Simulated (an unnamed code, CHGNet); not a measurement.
# Equilibrium volume per atom of PdI₂ (Pnnm, No. 58; start mp-569017; another space group than a measured phase of this formula) at several levels of theory

No measured value is used here. The levels do not end in the same kind of structure: under PBE and PBEsol the cell keeps a band gap (0.87 and 0.32 eV on the k-mesh) and Pd has four near iodine neighbours in a plane, while under PBE-D3(BJ) and PBE-D4 it collapses to a metal with nearly octahedral Pd. The small volumes of the last two rows belong to that collapsed state.

```json
[
 {"level (code)": "CHGNet-r²SCAN (CHGNet)", "value (Å³/atom)": "34.89"},
 {"level (code)": "PBE (unnamed code)", "value (Å³/atom)": "40.90"},
 {"level (code)": "PBEsol (unnamed code)", "value (Å³/atom)": "32.10"},
 {"level (code)": "PBE-D3(BJ) (unnamed code)", "value (Å³/atom)": "29.79"},
 {"level (code)": "PBE-D4 (unnamed code)", "value (Å³/atom)": "29.87"}
]
```

CHGNet-r²SCAN, PBE, PBEsol, PBE-D3(BJ), PBE-D4: the relaxation could not lower the start's symmetry, so the cell can be a saddle point above a distorted one. The unnamed code's density-functional and Hartree–Fock values are scalar-relativistic unless marked +SOC, with PAW data made under PBE.

Machine-learned potentials (CHGNet-r²SCAN) are trained on DFT data, which may include these solids.

A start named mp-… is a Materials Project structure, which can be a computed phase never made.

The unnamed code is a program for electronic structure.
